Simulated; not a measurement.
SiC (zinc blende, 3C), cut as [110] fin, 4.27 nm by 1.24 nm, 6 periods a cell, H-ended

Cell contents Si528C528H276 (1332 atoms). The cell is periodic, with vacuum round the object.

The numbers are results of PBE, support functions at accuracy medium on the grid of 420 eV (PAW), not measurements.

Basis: localised support functions (accuracy medium) on a full density matrix. k-points: zone centre alone; occupations: fixed; spin polarisation not allowed. Spin-orbit coupling is left out.

 The period along the axis is held at the bulk value.

The electronic character is not metallic, the gap at the zone centre of the supercell (an upper bound where the edges lie off it) is 1.31 eV and the weight of the highest filled level on the ending comes out as 0.13. The weight of the lowest empty level on the ending is 0.05 and the change of bonding against the cut is none. The number of neighbours within 2.269 Å (ending not counted) is 2 for 18 atoms, 3 for 258 atoms, 4 for 780 atoms, the mean C-C distance (least to greatest) is 1.631 Å (1.630 to 1.633) and the mean C-Si distance (least to greatest) is 1.896 Å (1.859 to 1.951). The cost of relaxation and final run comes out as around 10 core-hours (rough).
